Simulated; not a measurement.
Substrate model: Si(100) 2x1 dimer surface, one row of 4 dimers, 5 layers, bottom layer H-capped and fixed, every top atom capped by H; cell 7.7 x 15.3 Å; two neighbouring H replaced by OH; about 5 Å thick over the host's atoms, 24 atoms held; the lower dihydride is canted and the layers over it are shifted sideways by a few tenths of an Å, alike in all states. These are PBE-D3(BJ) (plane waves to 420 eV, PAW) values and carry that method's errors. Sampling: 2x1x1 k points. The slab states were run without spin polarisation. Slab thickness, cell and mesh are as stated and are not converged limits. No zero-point or entropy terms are included. Each state was relaxed from one prepared geometry.

One H2O a cell is brought to the surface left by an earlier step (SiH4 exchanges a ligand with a surface O-H group and H2 forms), after H2 has left. Relaxed result near the molecule:

```
atom    x (Å)  y (Å)   z (Å)
------  -----  -----  ------
H(31)   4.620  4.438   8.999
Si(32)  1.688  8.301   7.618
Si(34)  4.107  8.331   7.598
O(62)   4.702  8.422   9.141
O(64)   1.219  8.266   9.239
H(65)   8.029  7.832   9.434
Si(a0)  5.337  7.501  10.356
H(a2)   6.646  6.977   9.782
H(a3)   5.709  8.345  11.518
H(a4)   4.562  6.281  10.691
O(b0)   2.949  8.266  11.478
H(b1)   2.998  9.183  11.790
H(b2)   2.322  8.300  10.720
```

Question: What is the adsorption energy against the free H2O and the slab before, and how much of it is dispersion?

Answer: -0.39 eV (negative: bound); the D3 term gives -0.12 eV of it. Its closest contacts to the rest of the cell: H(b2)...O(64) 1.85 Å, H(b2)...H(65) 2.39 Å, O(b0)...H(a4) 2.68 Å.
